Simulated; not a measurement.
Consider PbF$_{2}$ in the fluorite structure (space group Fm-3m, No. 225; a = 6.001 Å).

(Cell as relaxed with PBE.)

Levels (PAW): PBE (420 eV, without spin-orbit coupling); r2SCAN (500 eV, without spin-orbit coupling).

Each level relaxes its own structure.

```json
[
 {"quantity": "volume per atom", "PBE": "18.01 Å³", "r2SCAN": "17.30 Å³"},
 {"quantity": "lattice parameter a", "PBE": "6.001 Å", "r2SCAN": "5.921 Å"},
 {"quantity": "band gap", "PBE": "4.42 eV", "r2SCAN": "4.93 eV"},
 {"quantity": "gap character", "PBE": "indirect, W → X", "r2SCAN": "indirect, W → X"}
]
```

PBE's volume per atom lies 0.71 Å³ above r2SCAN's (4.1 %); PBE's lattice parameter a lies 0.080 Å above r2SCAN's (1.3 %); PBE's band gap lies 0.51 eV below r2SCAN's; the two agree on the gap character. Neither level is exact; r2SCAN is the comparison here, not a measurement.

With Pb present, leaving out spin-orbit coupling can change the band edges. Semilocal Kohn–Sham gaps tend to fall short of experiment. No phonon test of stability was made.
